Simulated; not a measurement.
Response to strain in ZnO

Start from ZnO in the wurtzite structure (space group P6_3mc, No. 186; a = 3.280 Å, c = 5.294 Å). Axes: x lies along a and z along c of the hexagonal cell.

Strains are applied to the cell and any free atomic positions relax; under biaxial strain the out-of-plane vector relaxes too; under stress the whole cell relaxes.

All numbers come from PBE, no spin-orbit coupling, earlier PAW set.

Notes on the quantities. pressure: mean of the normal stresses, compression positive.

| case | electron mass | shortest interatomic distance | pressure | width of the top valence band |
|---|---|---|---|---|
| base | 0.14 mₑ (at Γ) | 3.777 bohr | 0.01 GPa | 1.71 eV |
| biaxial strain +4.48 %, plane normal [001], relaxed out of plane | 0.14 mₑ out of plane, 0.13 mₑ in plane (at Γ) | 3.830 bohr | -5.48 GPa | 1.59 eV |
| isotropic strain −2.94 % | 0.16 mₑ (at Γ) | 3.666 bohr | 14.11 GPa | 1.91 eV |
| uniaxial strain ε_zz = +1.05 % | 0.13 mₑ (at Γ) | (withheld) | -1.32 GPa | 1.71 eV |
| uniaxial strain ε_zz = +1.38 % | 0.13 mₑ (at Γ) | 3.793 bohr | -1.72 GPa | 1.70 eV |
| uniaxial stress, 3 GPa tension along x | 0.14 mₑ along x, 0.13 mₑ along y, 0.14 mₑ along z (at Γ) | (withheld) | – | – |

Q: What belongs in the blanks?

A: 
- uniaxial strain ε_zz = +1.05 %, shortest interatomic distance: 3.790 bohr
- uniaxial stress, 3 GPa tension along x, shortest interatomic distance: 3.786 bohr

The levels and masses belong to the bands next to the band gap. Masses are band curvatures over ±0.01 Å⁻¹ around the edge. Stability under load was not tested beyond the relaxation.
